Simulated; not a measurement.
**Worked sum: formation energy of the neutral V_C in TiC (rock salt, Fm-3m)**

We look at the formation energy of the neutral V_C in TiC (rock salt, Fm-3m). Reaction: 8 TiC (rock salt) → cell A + C (graphite).

A: a supercell of 16 sites of TiC (rock salt, Fm-3m) with one empty C site amid 6 Ti; spin state with PBE: run without spin.

The program with PAW potentials; structures come from PBE+D3(BJ) relaxations, nuclei static, no net charge. The program runs with its PAW set soft_1. Other levels take these structures. The lattices are those relaxed with PBE+D3(BJ), so at other levels the solids can be strained. A dispersion term (D3(BJ), or D4 for r2SCAN) was computed beside these levels and is taken off wherever the name lacks it. The cell is small for its defects, so this is an ordered compound on the host's lattice rather than an isolated defect. The value holds for the reservoirs listed; other chemical potentials shift it. Cell A has symmetry Fm-3m and got no random move, so less symmetric positions, which may lie lower, weren't tried.

Total energies of the cells in eV, at zero smearing width. They compare only within one column; the weights balance every element.

```tsv
cell	atoms	weight	r2SCAN
A: TiC:V_C	15	+1	-21811.00302
C (graphite)	4	+1/4	-1006.65634
TiC (rock salt)	16	−1	-22064.01696
```

r2SCAN: (-21811.00302) + 1/4 × (-1006.65634) − (-22064.01696) = 1.350 eV.

What follows from the r2SCAN value: The value above is the C-rich limit, with C (graphite) as reservoir. The host forms with -0.99 eV/atom at this level, so before it gives way to its other element Δμ(C) can go down to -0.99 × 2 = -1.98 eV (other compounds may narrow the range). The defect releases 1 C, so the C-poor limit is 1.35 + 1 × (-1.98) = -0.63 eV. A value below zero means that full TiC would lose carbon before it reached this limit.

With the reservoirs of the reaction as written, without entropy terms or charged states, and if the energy from this small cell held for isolated vacancies too (a rough assumption), the share of sites that hold the defect in equilibrium is exp(−1.35 eV/k_BT) = 1.6×10^-7 at 1000 K.
